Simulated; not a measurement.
Mg2Sn: energy against strain

Mg2Sn (antifluorite, Fm-3m, 26.406 Å³/atom at rest, cube axes along x, y and z) under a strain ε along a cube axis (axis z), the other axes held. PBE in a plane-wave DFT program (PAW, default set), 420 eV, 15×15×15 Γ-centred mesh, Fermi-Dirac smearing 0.10 eV; ions are relaxed within the symmetry of each cell.

Here s stands for strain and y for E less E0.

```
strain (%)  E less E0 (meV/atom)
----------  --------------------
-1.50                       1.27
-1.00                       0.54
-0.50                       0.12
0.00                        0.00
0.50                        0.17
1.00                        0.62
1.50                        1.35
3.00                           ?
```

Question: Fit y against s with a parabola, and predict the withheld value at s = 3.00.

Answer: Least squares gives y = -0.001 + 0.0321·s + 0.5824·s². Residuals (row less fit): 0.009, -0.009, -0.009, 0.001, 0.009, 0.006, -0.008; standard error 0.010 (degrees of freedom: 4). Twice the quadratic coefficient over the volume, 2 × 0.5824 meV × 10⁴ × 0.1602 / 26.406 Å³, is the elastic constant C11 = 71 ± 0.5 GPa. At the withheld row, y = -0.001 + 0.0321 × 3.0 + 0.5824 × 3.0² = 5.337 meV/atom. The calculation gives 5.17 meV/atom, 0.167 meV/atom below the prediction (3.2 % of the range of y in the table). The row lies outside the fitted rows, so this is an extrapolation. From the scatter of the fitted rows alone, a prediction at this place has a standard error of 0.039 meV/atom, so the miss is 4.3 times that.

One order more, fitted to all 13 runs of the series, follows each within 0.01, so the miss is the next term of a smooth law. This level leaves no gap over 0.05 eV at strain -1.50, -1.00, -0.50, 0.00, 0.50, 1.00, 1.50, 3.00, where the mesh may be coarse. Rows are the converged runs of the series near zero and its far end; series whose fitted rows scatter by over a few per cent of the range, as at a crossing or softening among them, aren't shown in this form. Most that stay on the fit to the last digits aren't either.
